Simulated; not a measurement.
A bare Na wire along [100], 5 atoms a period, stretched and compressed along its axis from its relaxed period of 3.846 Å, atoms relaxed at each length.

Method: PBE (plane waves to 420 eV, PAW). Mesh 1×1×16. No spin polarisation. Isolated but for its images some 11 Å away. An idealised model, cut from the bulk lattice. Symmetry and one short period hold its shape; lower forms weren't sought. Buckling under compression is shut out by symmetry and the short period. Energies are free energies at a Fermi–Dirac width of 0.05 eV, from the unstrained cell.

| strain (%) | energy (meV a period) | axial force (nN) |
|---|---|---|
| -3.0 | -1 | 0.00 |
| -1.5 | 0 | 0.00 |
| 0.0 | 0 | 0.00 |
| +1.5 | +2 | +0.09 |
| +3.0 | +3 | +0.07 |
| +6.0 | +13 | +0.18 |
